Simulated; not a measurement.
## N on the (101) surface of alpha cristobalite (a metastable polymorph) (every outer O closed by H; a constructed slab, bottom: O), one in a cell of 44 Å², started at the site 'top H #2'

Host crystal: alpha cristobalite, with a band gap (PBE, scalar-relativistic without spin-orbit coupling).

The numbers are results of r2SCAN, at the PBE geometry and the start's symmetry (plane waves to 500 eV, PAW), not measurements.

Set-up: 31 atoms, 9.2 Å thick at the start with caps and adatoms under the adsorbate (thin: gaps and levels are the slab's own); mesh 4x3x1; 0.01 eV smearing; dipole correction on; single point; no symmetry held, on the structure that PBE left; spin-polarised, ending with about 1.0 μB a cell; orders that need a larger cell were not tried, no spin-orbit, no U, no dispersion correction. The program's check for a lower electronic state was not made. At the end it is bonded to O. In PBE it is, or lies within 0.03 eV of, the lowest of the starts that converged; the order may differ at this level.

The energy of the end state, in which the adsorbate took H from the surface, giving HN, against ½ N2(g) at the same level is 3.59 eV, the gap of the slab on its k-mesh comes out as 3.14 eV and the highest filled level below the top vacuum level is 6.66 eV. The change of the step from the bottom to the top vacuum level, against the clean slab comes out as 0.77 eV and the height of the binding atom over the mean of the host atoms within 0.3 Å of the top one comes out as 0.315 Å. The magnetic moment of the cell is 1.00 μB, the caution is the clean host was not checked against rearrangement in a larger or rattled cell and the note is in the relaxation the adsorbate left its starting site by 1.5 Å. The cost is about 8 core-minutes (a rough figure).

A negative adsorption energy means that the adsorbate is more stable on the surface than in its reference.
